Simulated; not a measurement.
Consider the following.

```yaml
crystal:
  lattice:
    - [0.00000, 2.71685, 2.71685]
    - [2.71685, 0.00000, 2.71685]
    - [2.71685, 2.71685, 0.00000]
  atoms:
    - { symbol: Si, position: [0.00000, 0.00000, 0.00000] }
    - { symbol: Si, position: [0.25000, 0.25000, 0.25000] }
```

The numbers are results of PBEsol, finite-displacement electron-phonon coupling, linearised Boltzmann equation (plane waves, PAW, scalar-relativistic), not measurements. Cell: relaxed with this functional, without spin-orbit coupling.

**Question.** What phonon-limited electron drift mobility does this give at 300 K?

**Answer.** 1470 cm²/(V·s).

Scattering by harmonic phonons alone: no impurities, screening or carrier-carrier scattering, bands fixed at 0 K. With half the divisions of the fine mesh, the mobility at 300 K is 1488 instead of 1471 cm²/(V·s). The mesh was bound by memory.
